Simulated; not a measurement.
**Cost and accuracy: intrinsic stacking-fault energy of Ca 3C with intrinsic stacking, 8 layers, by k-point mesh**

Single points at fixed geometry: the faulted cell keeps the perfect fcc crystal's lattice constant and layer spacing. Cost is the processor time of all runs that the value needs, as a ratio to the cheapest row; the runs were made on one class of machine, shared with other work, so the ratios are rough and given to one figure. Meshes are listed for each cell used.

These are PBE (plane waves to 420 eV, PAW) values and carry that method's errors. Scalar-relativistic, without spin–orbit coupling.

Settings tried: 9×9×5, 9×9×2, width 0.1 eV; 9×9×5, 9×9×2, width 0.2 eV; 9×9×5, 9×9×2, width 0.05 eV; 12×12×7, 12×12×3, width 0.1 eV; 12×12×7, 12×12×3, width 0.2 eV; 12×12×7, 12×12×3, width 0.05 eV; 15×15×9, 15×15×3, width 0.1 eV; 15×15×9, 15×15×3, width 0.05 eV; 15×15×9, 15×15×3, width 0.2 eV; 21×21×12, 21×21×5, width 0.1 eV; 21×21×12, 21×21×5, width 0.2 eV; 21×21×12, 21×21×5, width 0.05 eV; 27×27×16, 27×27×6, width 0.1 eV; 27×27×16, 27×27×6, width 0.05 eV; 27×27×16, 27×27×6, width 0.2 eV; 33×33×20, 33×33×7, width 0.05 eV; 33×33×20, 33×33×7, width 0.2 eV; 33×33×20, 33×33×7, width 0.1 eV. The width is that of the smearing. The row 33×33×20, 33×33×7, width 0.1 eV gives 14 mJ/m².

Task: Estimate the value and relative cost of each setting, and say whether the mesh or the smearing width matters more once the mesh is dense.

Result: 
| setting | relative cost | intrinsic stacking-fault energy (mJ/m²) |
|---|---|---|
| 9×9×5, 9×9×2, width 0.1 eV | 1 | 10 |
| 9×9×5, 9×9×2, width 0.2 eV | 1 | 11 |
| 9×9×5, 9×9×2, width 0.05 eV | 1 | 4 |
| 12×12×7, 12×12×3, width 0.1 eV | 2 | 14 |
| 12×12×7, 12×12×3, width 0.2 eV | 2 | 11 |
| 12×12×7, 12×12×3, width 0.05 eV | 2 | 9 |
| 15×15×9, 15×15×3, width 0.1 eV | 3 | 14 |
| 15×15×9, 15×15×3, width 0.05 eV | 3 | 10 |
| 15×15×9, 15×15×3, width 0.2 eV | 3 | 11 |
| 21×21×12, 21×21×5, width 0.1 eV | 8 | 14 |
| 21×21×12, 21×21×5, width 0.2 eV | 8 | 11 |
| 21×21×12, 21×21×5, width 0.05 eV | 8 | 10 |
| 27×27×16, 27×27×6, width 0.1 eV | 20 | 14 |
| 27×27×16, 27×27×6, width 0.05 eV | 20 | 10 |
| 27×27×16, 27×27×6, width 0.2 eV | 20 | 11 |
| 33×33×20, 33×33×7, width 0.05 eV | 30 | 10 |
| 33×33×20, 33×33×7, width 0.2 eV | 30 | 11 |
| 33×33×20, 33×33×7, width 0.1 eV | 30 | 14 |

The smearing width matters more on dense meshes. From 15×15×9, 15×15×3 on, a denser mesh no longer changes the rounded value at any width, but the widths still disagree: 10 mJ/m² at 0.05 eV, 14 at 0.1 eV and 11 at 0.2 eV. Convergence with the mesh at one width therefore doesn't show that the value is converged with the width.
